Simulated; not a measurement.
**KNbO3: pressure 4.5 GPa**

Take KNbO$_{3}$ (space group P4mm, No. 99; a = 3.9750 Å, c = 4.1102 Å) as the base.

One thing is altered: a hydrostatic pressure of 4.5 GPa.

Method: Kohn–Sham DFT with the r2SCAN functional, run with PAW and 500 eV plane waves, no spin-orbit coupling, earlier PAW set. Settings: 8×8×8 k-points, 0.05 eV Fermi–Dirac smearing.

The volume per atom shrinks by 0.40 Å³, from 12.99 Å³ to 12.59 Å³ and the density grows by 0.15 g/cm³, from 4.60 g/cm³ to 4.75 g/cm³. The lattice parameter a falls by 0.021 Å, from 3.975 Å to 3.954 Å and the c/a ratio falls by 0.016 (1.034 → 1.018). The shortest interatomic distance increases by 0.0185 Å to 1.862 Å and the enthalpy H = E + PV relative to the base's energy comes out as +0.36 eV/atom. The band gap goes up by 0.03 eV to 2.04 eV and the gap character is still indirect, A → Γ. The mean gap deformation potential ΔEg/Δln V comes out as -1.0 eV and the width of the top valence band falls by 0.09 eV to 1.35 eV.

Cost of the whole job for the changed cell (relaxation, final SCF and bands): very roughly 2.5 core-minutes.

Load acts through the strain it causes; cell and atoms are relaxed under it. Whether these cells are dynamically stable was not tested. This is not the structure that KNbO3 has at room temperature and ambient pressure.
